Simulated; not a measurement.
HfN: response to strain

Start from HfN in the rock salt structure (space group Fm-3m, No. 225; a = 4.548 Å; relaxed with 0.1 eV smearing).

Strains are applied to the cell and any free atomic positions relax.

All numbers come from DFT with PBE, PAW potentials and a 420 eV plane-wave cutoff, scalar-relativistic without spin-orbit coupling.

Candidates:
(a) isotropic strain +3.00 %
(b) isotropic strain −1.00 %
(c) isotropic strain +2.00 %
(d) isotropic strain +1.50 %
(e) isotropic strain −0.50 %

Notes on the quantities. energy relative to the base: free energy F.

### Question
Order them by energy relative to the base, highest first.

### Answer
(a) isotropic strain +3.00 % (+71 meV/atom), (c) isotropic strain +2.00 % (+33 meV/atom), (d) isotropic strain +1.50 % (+19 meV/atom), (b) isotropic strain −1.00 % (+9.0 meV/atom), (e) isotropic strain −0.50 % (+2.2 meV/atom)

Stability against distortions was not tested. The final runs are not spin-polarised. An odd electron count without spin: HfN.
